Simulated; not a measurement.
AlN-ML on WSSe (WSSe trigonal-prismatic (1H); facing atoms over hollows or bridges; AlN-ML a predicted or substrate-bound sheet, here free; layers strained to one cell), space group P3m1.

The geometry comes from a PBE+D3(BJ) relaxation.

```yaml
crystal:
  lattice:
    - [3.22148, 0.00000, 0.00000]
    - [-1.61074, 2.78989, 0.00000]
    - [0.00000, 0.00000, 24.60000]
  atoms:
    - { symbol: S, position: [0.66667, 0.33333, 0.36840] }
    - { symbol: W, position: [0.33333, 0.66667, 0.43113] }
    - { symbol: Se, position: [0.66667, 0.33333, 0.50091] }
    - { symbol: Al, position: [0.33333, 0.66667, 0.62954] }
    - { symbol: N, position: [0.00000, 0.00000, 0.63018] }
```

The numbers are results of HSE06 (plane waves to 420 eV, PAW), not measurements. Scalar-relativistic, without spin–orbit coupling; with elements this heavy it can move edges by tenths of an eV. Its k-point mesh 9×9×1, Fermi–Dirac width 0.01 eV. HSE06 ran on meshes of its own (9×9×1); its edges and gaps are taken over the mesh and over extra points off it, mostly where PBE has its edges. A dipole correction is on.

Problem. List the levels next to the gap at (0.333, 0.333, 0.000) of this cell's own (folded) zone, from the top of the valence band (the table ends after a fixed count of bands, which can cut a degenerate set).

Solution. 
| band | E − E_v (eV) |
|---|---|
| v4 | -3.845 |
| v3 | -2.836 |
| v2 | -0.883 |
| v1 | 0.000 |
| c1 | 2.232 |
| c2 | 3.756 |
| c3 | 4.449 |
| c4 | 5.341 |
